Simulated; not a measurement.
System: rock-salt LuN. Method: r²SCAN+rVV10 (PAW).

Numerical settings: plane-wave cutoff 560 eV, 20×20×20 k mesh, Fermi–Dirac smearing 0.05 eV, scalar-relativistic PAW data made under PBE.

Computed at the level's own relaxed cell.

### Question
Estimate the band gap, smallest direct gap on the k points sampled, Γ–Γ gap and lattice parameter a that the calculation returns.

### Answer

band gap: 0.13 eV (under three smearing widths, so not firm)
smallest direct gap on the k points sampled: 0.82 eV
Γ–Γ gap: 3.53 eV
lattice parameter a: 4.722 Å

Spin–orbit coupling is not included; it can close the smallest gap of 0.13 eV.

The computed numbers hold no vibrational or temperature effects.

The program is a quantum-chemistry and plane-wave code.
